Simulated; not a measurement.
Take KI in the rock salt structure (space group Fm-3m, No. 225; a = 7.1813 Å) as the base. Axes: x, y, z lie along the cube axes.

All numbers come from PBE/PAW, no spin-orbit coupling.

Now apply this change: a free-standing slab of 3 layers (6 atoms, 2 a layer) is cut normal to the z axis, with 15 Å of vacuum and the in-plane cell held at bulk.

### Question
What does the calculation give for the gap character and excess energy per area of both faces after the change?

### Answer
The gap character amounts to direct at Γ; the excess energy per area of both faces (slab less bulk energy over the cell's area: twice a surface energy) amounts to 0.17 J/m².

Slab and bulk use different k-meshes, which limits the precision of the excess energy. Spin-orbit coupling, missing from the scalar runs, can matter with I. Whether these cells are dynamically stable was not tested. Labels are those of the standard path for the cell's own space group.
